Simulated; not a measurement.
PbO: stress against strain

PbO (litharge, P4/nmm, 20.318 Å³/atom at rest, c along z) under a strain ε along a (axis x), the other axes held. PBE-D3(BJ) in a plane-wave DFT program (PAW, default set), 420 eV, 8×8×7 Γ-centred mesh, Fermi-Dirac smearing 0.05 eV; ions are relaxed within the symmetry of each cell. Stress is positive for a compressed cell.

Here s stands for strain and y for stress xx.

| strain (%) | stress xx (GPa) |
|---|---|
| -1.20 | 0.81 |
| -0.60 | 0.41 |
| 0.00 | 0.01 |
| 0.60 | -0.38 |
| 1.20 | -0.74 |
| 3.00 | ? |

Q: Fit y against s with a straight line, and predict the withheld value at s = 3.00.

A: Means: s 0, y 0.022. About the means, the sum of products is -2.3340 and the sum of squares of s is 3.6000; the slope is their ratio. Least squares gives y = 0.022 - 0.6483·s. Residuals (row less fit): 0.010, -0.001, -0.012, -0.013, 0.016; standard error 0.015 (degrees of freedom: 3). The slope gives the elastic constant C11 = 65 ± 0.8 GPa. At the withheld row, y = 0.022 - 0.6483 × 3.0 = -1.923 GPa. The calculation gives -1.80 GPa, 0.123 GPa above the prediction (4.7 % of the range of y in the table). The row lies outside the fitted rows, so this is an extrapolation. From the scatter of the fitted rows alone, a prediction at this place has a standard error of 0.029 GPa, so the miss is 4.2 times that.

One order more, fitted to all 11 runs of the series, follows each within 0.01, so the miss is the next term of a smooth law. Rows are the converged runs of the series near zero and its far end; series whose fitted rows scatter by over a few per cent of the range, as at a crossing or softening among them, aren't shown in this form. Most that stay on the fit to the last digits aren't either.
